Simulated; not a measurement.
Functionals compared on Cl on the 1x1 (0001) surface of W2C (cut with top plane 3 W), one in a 1x1 cell, started at the site 'bridge W-W (span 2.9 Å)', in the program (plane waves, PAW). The structure was relaxed with PBE; the other rows are single points on it, each with its references at the same level. Cutoff 420 eV.

Host crystal: W2C, a metal or without a clear band gap (PBE).

Set-up: 18 atoms, 7.0 Å thick at the start under the adsorbate (thin: gaps and levels are the slab's own); mesh 6x6x1; 0.1 eV smearing; dipole correction on; 8 atoms held, the rest relaxed; symmetry of the start imposed; no spin, no spin-orbit, no U, no dispersion correction. At the end it is bonded to 3 W. In PBE it is, or lies within 0.03 eV of, the lowest of the starts that converged. These notes are the PBE run's. Adsorption energies are against ½ Cl2(g). A negative adsorption energy means that the adsorbate is more stable on the surface than in its reference.

```json
[
 {"functional": "PBE", "adsorption energy (eV)": "-3.03", "work function of the top face (eV)": "4.30", "change of the work function (eV)": "-0.65", "rough cost of the single point": "–"},
 {"functional": "RPBE", "adsorption energy (eV)": "?", "work function of the top face (eV)": "?", "change of the work function (eV)": "?", "rough cost of the single point": "about 70 core-seconds (a rough figure)"}
]
```

Question: Fill in the missing entries.

Answer: 
- RPBE, adsorption energy (eV): -2.74
- RPBE, work function of the top face (eV): 4.20
- RPBE, change of the work function (eV): -0.61

The program is an electronic-structure code.
